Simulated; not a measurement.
# LiCl: biaxial strain −1.25 %, plane normal [111], relaxed out of plane

Base system: LiCl in the rock salt structure (space group Fm-3m, No. 225; a = 5.1504 Å). Axes: x, y, z lie along the cube axes.

Now apply this change: biaxial strain −1.25 %, plane normal [111], relaxed out of plane (Cartesian); in-plane vectors clamped, the third vector and the atoms free.

Method: PBE (PAW, no spin-orbit coupling). Settings: 11×11×11 k-points, 0.05 eV Fermi–Dirac smearing.

| quantity | base | changed | shift |
|---|---|---|---|
| volume per atom | 17.08 Å³ | 16.75 Å³ | -0.33 Å³ |
| shortest interatomic distance | 2.575 Å | 2.559 Å | -0.016 Å |
| energy relative to the base (free energy F) | 0 meV/atom | +1.3 meV/atom | +1.3 meV/atom |
| pressure (mean of the normal stresses, compression positive) | 0.00 GPa | 0.64 GPa | +0.64 GPa |
| band gap | 6.26 eV | 6.33 eV | +0.07 eV |
| gap character | direct at Γ | direct at Γ | – |
| valence-band top at Γ (three highest levels, from the VBM) | – | 0.00, 0.00, -0.11 eV | – |
| valley order (the lowest conduction-band minima on the path, energy above the VBM, named in the base's zone) | Γ 6.26 eV; L along ⟨111⟩ 6.73 eV | Γ 6.33 eV; L along [1-1-1] 6.68 eV; L along [111] 6.80 eV; X along [010] 7.79 eV | – |
| out-of-plane strain | – | +0.59 % | – |
| ratio −ε⊥/ε∥ | – | 0.48 | – |
| mean in-plane stress (compression positive) | – | +1.0 GPa | – |

Final structure (turned so that z lies along the plane normal):

```
CELL_PARAMETERS angstrom
      3.59634     0.00000     0.00000
      1.79817     3.11452     0.00000
      1.79817    -1.03817     2.99125
ATOMIC_POSITIONS crystal
  Li 0.00000 0.00000 0.00000
  Cl 0.00000 0.50000 0.50000
```

No phonon test of stability was made. Labels are those of the standard path for the cell's own space group.
